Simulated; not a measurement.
Consider this model of amorphous Hf22O50 on hcp Ti (0001). The frame is taken from a snapshot of dynamics held at 1200 K (mean kinetic temperature of the stretch 1158 K), run with the CHGNet potential and a short-range wall. O atoms were pushed apart under 1.9 Å during the dynamics, to hinder bonds among them. The film was packed at a set density and make-up, and crystal atoms are held in the hot stages. The stretch lasted under a few ps.

```xyz
120
Lattice="8.8159 0.0000 0.0000 0.0000 10.1797 0.0000 0.0000 0.0000 19.8800" Properties=species:S:1:pos:R:3 pbc="T T T"
Ti     1.2404     0.9096     0.6431
Ti     0.0936     3.5412     0.7292
Ti     1.3556     5.8864     0.2096
Ti     8.6663     8.4018    19.3865
Ti     4.0741     1.7775     0.4458
Ti     3.3890     3.6806    18.8118
Ti     4.5569     5.7751     0.3277
Ti     2.6728     8.9367     0.2042
Ti     7.3583     1.4433     0.5610
Ti     5.9987     3.7372     0.2614
Ti     7.4007     6.2549    19.4557
Ti     5.6444     8.6337     0.4234
Ti     0.0000     1.6966     2.6258
Ti     1.4693     4.2416     2.6258
Ti     0.0000     6.7865     2.6258
Ti     1.4693     9.3314     2.6258
Ti     2.9386     1.6966     2.6258
Ti     4.4080     4.2416     2.6258
Ti     2.9386     6.7865     2.6258
Ti     4.4080     9.3314     2.6258
Ti     5.8773     1.6966     2.6258
Ti     7.3466     4.2416     2.6258
Ti     5.8773     6.7865     2.6258
Ti     7.3466     9.3314     2.6258
Ti     1.4693     0.8483     4.9515
Ti     0.0000     3.3932     4.9515
Ti     1.4693     5.9382     4.9515
Ti     0.0000     8.4831     4.9515
Ti     4.4080     0.8483     4.9515
Ti     2.9386     3.3932     4.9515
Ti     4.4080     5.9382     4.9515
Ti     2.9386     8.4831     4.9515
Ti     7.3466     0.8483     4.9515
Ti     5.8773     3.3932     4.9515
Ti     7.3466     5.9382     4.9515
Ti     5.8773     8.4831     4.9515
Ti     0.2337     2.1610     7.1684
Ti     1.8956     4.9120     7.5625
Ti     0.5750     7.4580     8.0803
Ti     2.0256    10.1611     8.3225
Ti     3.2818     1.9938     7.1616
Ti     4.8272     4.9949     7.3252
Ti     3.1052     7.2079     7.5316
Ti     4.5695     9.7093     7.3746
Ti     5.8710     1.9148     7.1106
Ti     7.7001     4.8243     7.3284
Ti     6.3633     7.4054     7.8048
Ti     7.8074     9.8484     7.3295
Hf     0.9673     8.2120    15.9689
Hf     3.8558     5.1015    15.2386
Hf     8.3554     1.0852    15.1347
Hf     6.0931     7.8595    14.1342
Hf     0.7183     5.8977    13.4069
Hf     7.3558     5.6587    16.9623
Hf     6.1076     2.7247    17.1035
Hf     3.2141     9.2993    13.7368
Hf     3.7284     5.2242    12.4522
Hf     5.3531     1.8423    14.0402
Hf     4.7339     9.6516    10.3353
Hf     2.7965     0.8419    17.1341
Hf     2.2086     2.4844     9.5220
Hf     1.9025     8.0697    10.6642
Hf     0.7057     3.6411    17.4178
Hf     3.7872     7.7365    17.4983
Hf     5.2566     4.1794     9.8072
Hf     6.4861     9.1547    16.9952
Hf     8.0366     3.3168    12.7731
Hf     1.7318     1.0316    12.1637
Hf     7.2134     1.5665     9.9339
Hf     7.1963     6.8948    10.8725
O      5.3589     4.7972    16.6463
O      6.8252     2.8724     8.5961
O      3.7073     1.0708    13.1489
O      3.3980     4.2071     8.6661
O      5.9120     0.6755    11.2617
O      6.3561     0.2409     8.2943
O      4.2969     6.7047    13.8735
O      8.2028     9.2975    15.3525
O      0.0074     7.4585     9.9097
O      0.1885     5.4255    18.2760
O      2.6892     4.0806    16.9138
O      8.1554     7.8600    17.5247
O      0.0273     0.8533     8.7019
O      5.7355     6.6705    18.9020
O      7.3052     8.0619    12.5412
O      4.5976     1.4863    16.3179
O      7.0242     9.5256    19.1440
O      8.2091     6.3650    15.3699
O      2.6029     0.7267    19.3418
O      2.1421     9.7821    15.2657
O      2.0244     6.3332    11.6071
O      4.6961     3.7273    13.9193
O      2.7196     6.6781    16.1855
O      0.8591     9.4857    11.7469
O      7.1060     1.5655    13.4756
O      1.5601     7.7367    13.6433
O      2.5760     7.0114    18.9972
O      3.6014     3.4348    10.9841
O      7.0501     0.9264    16.6109
O      7.6925     3.8116    16.3378
O      6.4097     3.1678    11.2942
O      4.8350     9.3741    17.9697
O      0.3978     2.1027    19.1383
O      2.2473     4.8526    14.0322
O      3.1225     0.6872    10.4680
O      5.6955     7.5853    16.2076
O      6.2826     5.6687     8.4404
O      0.8113     2.0688    13.5238
O      0.4556     3.5529     8.5114
O      2.3181     9.0820    17.4558
O      5.0294     9.4953    14.7066
O      3.8252     8.5934    11.8678
O      5.2326     5.5956    11.1840
O      5.6813     2.1308    19.2121
O      0.5570     2.5236    10.8432
O      0.9595     1.5761    16.6118
O      6.0176     7.9626     9.5717
O      5.8444     0.1265     1.3952
O      3.3847     8.4980     9.0244
O      8.0720     5.2433    12.0750
```

Level of theory: PBE, scalar-relativistic without spin-orbit coupling (plane waves to 420 eV, PAW). Sampling: a 2×2×1 Γ-centred mesh; Fermi-Dirac width 0.1 eV; no spin polarisation.

Task: What static pressure (without the ions' kinetic part) does the frame have on this sampling and cutoff?

Result: 0.58 GPa

Task: Which atoms bear the largest forces, and how large is the r.m.s. force component?

Result: Hf58 (5.05 eV/Å along [-0.93, -0.01, 0.36]), Hf66 (4.94 eV/Å along [0.65, 0.52, 0.55]), Ti11 (4.48 eV/Å along [0.42, -0.32, 0.85]), Hf50 (4.27 eV/Å along [-0.09, 0.01, 1.00]), O89 (3.83 eV/Å along [0.65, -0.35, -0.67]), O88 (3.66 eV/Å along [0.54, 0.34, -0.77]), Hf61 (3.65 eV/Å along [0.04, 0.82, 0.57]), Hf54 (3.60 eV/Å along [-0.89, 0.32, -0.32]). The r.m.s. component is 1.21 eV/Å.
